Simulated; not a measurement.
Consider SrTe in the rock salt structure (space group Fm-3m, No. 225).

```xyz
2
Lattice="0.0000 3.3033 3.3033 3.3033 0.0000 3.3033 3.3033 3.3033 0.0000" Properties=species:S:1:pos:R:3 pbc="T T T"
Sr     0.0000     0.0000     0.0000
Te     3.3033     3.3033     3.3033
```

Cartesian axes are those of the cell as printed.

Computed with PBEsol (PAW; 420 eV plane waves; no SOC).

For the base:

* **Pressure**: 0.00 GPa
* **Valence-band top at Γ**: 0.00, 0.00, 0.00 eV

Modification: biaxial strain −1.50 %, plane normal [001], relaxed out of plane (Cartesian); in-plane vectors clamped, the third vector and the atoms free.

Problem. How does this affect the energy relative to the base, pressure, ratio −ε⊥/ε∥ and valence-band top at Γ?

Solution. The energy goes up by 5.1 meV/atom; the pressure (mean of the normal stresses, compression positive) goes from zero to 1.04 GPa; the ratio −ε⊥/ε∥ comes out as 0.24; the valence-band top at Γ (three highest levels, from the VBM) goes from 0.00, 0.00, 0.00 eV to 0.00, 0.00, -0.03 eV.

With Te present, leaving out spin-orbit coupling can change the band edges. The levels and masses belong to the bands next to the band gap. No phonon test of stability was made.
